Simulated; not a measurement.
(C)9/(BN)11 zinc blende (110) superlattice on BN, space group Pmm2.

```xyz
40
Lattice="2.5630 0.0000 0.0000 0.0000 3.6247 0.0000 0.0000 0.0000 25.4722" Properties=species:S:1:pos:R:3 pbc="T T T"
C      0.0000    -0.0323    -0.0192
C      1.2815     0.8576    -0.0188
C      1.2815     1.7566     1.2375
C      0.0000     2.6593     1.2264
C      0.0000    -0.0513     2.4907
C      1.2815     0.8542     2.4970
C      1.2815     1.7591     3.7554
C      0.0000     2.6646     3.7530
C      0.0000    -0.0522     5.0147
C      1.2815     0.8534     5.0147
C      1.2815     1.7591     6.2740
C      0.0000     2.6646     6.2764
C      0.0000    -0.0513     7.5386
C      1.2815     0.8542     7.5324
C      1.2815     1.7566     8.7919
C      0.0000     2.6593     8.8030
C      0.0000    -0.0323    10.0486
C      1.2815     0.8576    10.0482
B      1.2815     1.8261    11.3385
N      0.0000     2.7569    11.3324
B      0.0000     0.0487    12.6219
N      1.2815     0.9521    12.6357
B      1.2815     1.8563    13.9085
N      0.0000     2.7622    13.9017
B      0.0000     0.0454    15.1866
N      1.2815     0.9512    15.1897
B      1.2815     1.8569    16.4697
N      0.0000     2.7632    16.4685
B      0.0000     0.0450    17.7508
N      1.2815     0.9511    17.7508
B      1.2815     1.8569    19.0318
N      0.0000     2.7632    19.0330
B      0.0000     0.0454    20.3150
N      1.2815     0.9512    20.3119
B      1.2815     1.8563    21.5931
N      0.0000     2.7622    21.5998
B      0.0000     0.0487    22.8797
N      1.2815     0.9521    22.8659
B      1.2815     1.8261    24.1631
N      0.0000     2.7569    24.1692
```

All values below come from PBE (plane waves to 420 eV, PAW). Scalar-relativistic, without spin–orbit coupling; PBE gaps are too small against experiment. Its k-point mesh 9×7×1, Fermi–Dirac width 0.01 eV.

Question: List the levels next to the gap at Γ of this cell's own (folded) zone, from the top of the valence band (the table ends after a fixed count of bands, which can cut a degenerate set).

Answer: 
```tsv
band	E − E_v (eV)
v4	-0.291
v3	-0.123
v2	-0.079
v1	0.000
c1	3.417
c2	4.198
c3	4.627
c4	4.964
```
